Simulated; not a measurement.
# SrO under a change: biaxial strain +0.50 %, plane normal [001], relaxed out of plane

Take SrO in the rock salt structure (space group Fm-3m, No. 225; a = 5.122 Å) as the base. Axes: x, y, z lie along the cube axes.

The change: tensile biaxial strain of 0.50 % in the plane normal to [001], as in epitaxy on a mismatched substrate; the out-of-plane cell vector and the atoms relax.

Calculations: PBEsol (PAW; 420 eV plane waves; without spin-orbit coupling). k-mesh 11×11×11 (Γ-centred); smearing 0.05 eV (Fermi–Dirac).

| quantity | base | changed | shift |
|---|---|---|---|
| volume per atom | 16.80 Å³ | 16.92 Å³ | +0.12 Å³ |
| space group | Fm-3m (No. 225) | I4/mmm (No. 139) | – |
| shortest interatomic distance | 2.561 Å | 2.554 Å | -0.007 Å |
| energy relative to the base (free energy F) | 0 meV/atom | +0.5 meV/atom | +0.5 meV/atom |
| pressure (mean of the normal stresses, compression positive) | 0.00 GPa | -0.66 GPa | -0.66 GPa |
| band gap | 3.20 eV | 3.16 eV | -0.033 eV |
| gap character | – | indirect, Γ → M | – |
| smallest direct gap | 3.26 eV | 3.26 eV | 0.00 eV |
| electron mass | 1.2 mₑ along k, 0.39 mₑ across (at X) | 1.2 mₑ along k, 0.39 mₑ across (at X) | – |
| valence-band top at Γ (three highest levels, from the VBM) | 0.00, 0.00, 0.00 eV | 0.00, -0.03, -0.03 eV | – |
| valley order (the lowest conduction-band minima on the path, energy above the VBM, named in the base's zone) | X along ⟨100⟩ 3.20 eV; Γ 3.93 eV | X along [001] 3.16 eV; X along [100] 3.19 eV; Γ 3.86 eV | – |
| out-of-plane strain | – | -0.27 % | – |
| mean in-plane stress (compression positive) | – | -1.0 GPa | – |

Effective masses come from finite differences of ±0.01 Å⁻¹. Along k means along the line from Γ to the band edge. No phonon test of stability was made. k-point labels follow each cell's own Brillouin zone.
